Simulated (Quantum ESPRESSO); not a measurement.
Quantum ESPRESSO run on bcc Ni with every second atom taken out (1 atom left in the cell): self-consistent single point.

Level of theory: LDA (PZ), GBRV 1.5 ultrasoft (LDA) pseudopotentials (plane waves; Quantum ESPRESSO).

The change in words: 2 x 1 x 1 supercell, one Ni atom taken out, nothing relaxed; K_POINTS: automatic 12 12 12 0 0 0 → automatic 6 12 12 0 0 0. Reference geometry:
```
CELL_PARAMETERS angstrom
     -1.39063     1.39063     1.39063
      1.39063    -1.39063     1.39063
      1.39063     1.39063    -1.39063
ATOMIC_POSITIONS crystal
  Ni 0.00000 0.00000 0.00000
```
Moments meant for the start (each program seeds them in its own way; μB, in the order of the atoms Ni): 2.0.

Reference input (self-consistent single point, DFT, LDA (PZ), plane waves, GBRV 1.5 ultrasoft (LDA) pseudopotentials): ecutwfc = 50 Ry; ecutrho = 400 Ry; occupations = smearing; smearing = fd; degauss = 0.0073499 Ry; nspin = 2; potentials = {Ni: ni_lda_v1.4.uspp.F.UPF}; K_POINTS = automatic 12 12 12 0 0 0; conv_thr = 1e-11 Ry; mixing_beta = 0.4. This run's input differs from it in these lines:

```diff
@@ -27,7 +27,7 @@
 ATOMIC_POSITIONS crystal
-Ni    0.0000000000    0.0000000000    0.0000000000
+Ni    0.5000000000    0.0000000000    0.0000000000
 K_POINTS automatic
-12 12 12  0 0 0
+6 12 12  0 0 0
 CELL_PARAMETERS angstrom
-  -1.3906340000     1.3906340000     1.3906340000
+  -2.7812680000     2.7812680000     2.7812680000
    1.3906340000    -1.3906340000     1.3906340000
```

The program printed (abridged):

```
     Self-consistent Calculation

     iteration #  1     ecut=    50.00 Ry     beta= 0.40

     total energy              =    -323.71540226 Ry
     estimated scf accuracy    <      52.93726210 Ry

     total magnetization       =     0.25 Bohr mag/cell
     absolute magnetization    =     0.26 Bohr mag/cell

     iteration #  2     ecut=    50.00 Ry     beta= 0.40

     total energy              =    -342.41648167 Ry
     estimated scf accuracy    <      18.53784777 Ry

     total magnetization       =     0.00 Bohr mag/cell
     absolute magnetization    =     0.07 Bohr mag/cell

     iteration #  3     ecut=    50.00 Ry     beta= 0.40

   [... lines left out ...]

     total magnetization       =     0.01 Bohr mag/cell
     absolute magnetization    =     0.15 Bohr mag/cell

   [... 16 blocks of this kind left out ...]

     iteration # 20     ecut=    50.00 Ry     beta= 0.40

     total energy              =    -343.07310175 Ry
     estimated scf accuracy    <          2.3E-10 Ry

     total magnetization       =     0.88 Bohr mag/cell
     absolute magnetization    =     0.98 Bohr mag/cell

     iteration # 21     ecut=    50.00 Ry     beta= 0.40

     Magnetic moment per site  (integrated on atomic sphere of radius R)
     atom   1 (R=0.206)  charge= 16.3758  magn=  0.9269
     End of self-consistent calculation

     Number of k-points >= 100: set verbosity='high' to print the bands.

     the Fermi energy is     6.1977 ev

!    total energy              =    -343.07310175 Ry
     estimated scf accuracy    <          8.6E-12 Ry
     smearing contrib. (-TS)   =      -0.00684206 Ry
     internal energy E=F+TS    =    -343.06625969 Ry

     total magnetization       =     0.88 Bohr mag/cell
     absolute magnetization    =     0.98 Bohr mag/cell

     convergence has been achieved in  21 iterations

     Forces acting on atoms (cartesian axes, Ry/au):

     atom    1 type  1   force =     0.00000000    0.00000000    0.00000000

     Total force =     0.000000     Total SCF correction =     0.000000

          total   stress  (Ry/bohr**3)                   (kbar)     P=     -151.56
  -0.00167113   0.00000000   0.00000000         -245.83        0.00        0.00
   0.00000000  -0.00070985   0.00031660            0.00     -104.42       46.57
   0.00000000   0.00031660  -0.00070985            0.00       46.57     -104.42

   JOB DONE.
```

The run converged in 21 iterations. Against the reference run the free energy goes up by 1.62 eV/atom and the size of the net moment goes from 0.42 to 0.88 μB/atom. With half of the atoms gone, this is a hypothetical open lattice and not an isolated vacancy, so the energy difference is no vacancy formation energy. The host is bcc too, whereas nickel's stable phase is fcc.

The starting cell comes from a database of computed structures (which also holds hypothetical and non-ambient phases and stackings), without a prior relaxation at this level. Its lattice was rescaled by up to half a per cent. With one magnetic atom in the cell only a parallel order is possible.

Cost on one core of a shared machine: roughly 70 s.
